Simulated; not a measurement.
The program is run on ZnSnO3 (R3c, 10 atoms in the cell), and the run fails. The aim is a self-consistent single point with DFT, PBE, plane waves, default PAW files.

Cell that was meant: a = 5.8114 Å, b = 5.8114 Å, c = 5.8114 Å, α = 56.71°, β = 56.71°, γ = 56.71°.

Part of the input:

Input:
```yaml
hamiltonian:
  xc: pbe
  pseudopotentials: { kind: paw }
magnetization:
  spin_orbit: true
scf:
  occupations: { method: cold, width: 0.2 eV }
output:
```

Output, abridged:

```
Error: inconsistent input (magnetization.spin_orbit, magnetization.noncollinear): true requires noncollinear: true — spin–orbit coupling acts on 2-spinor wavefunctions; set both flags
```

Question: From the messages shown, name the fault and mend the input.

Answer: The fault is spin-orbit coupling without the non-collinear switch. Spin-orbit coupling mixes the two spin components, so the orbitals must be spinors. To fix it, switch non-collinear spin on with it, or drop the coupling. The program stopped before any SCF iteration.

An input that runs soundly differs in these lines (not the only fix; some lines may just follow from the change or write a value another way):
```diff
-magnetization:
-  spin_orbit: true
```

With that input, the run converged in 11 iterations: free energy E − TS (on the zero of these files) -22089.7571 eV; top of the valence band (on the code's own zero) 7.24 eV; gap on the k-point mesh 0.64 eV; pressure -8.41 GPa; largest force (vector length) 1.889 eV/Å (DFT, PBE, plane waves, default PAW files).

On the sound input: the starting cell was generated: these elements placed on a structure prototype, without a prior relaxation; it need not be a known phase or ordering of this composition. Its lattice was rescaled by a random factor within 2.5 % of one. With a pressure of about -8 GPa the cell is away from its equilibrium volume at this level. Forces in this geometry exceed 1 eV/Å. The program's pressure includes its estimate of the finite-basis (Pulay) stress. Without the estimate this run gives -9.12 GPa.
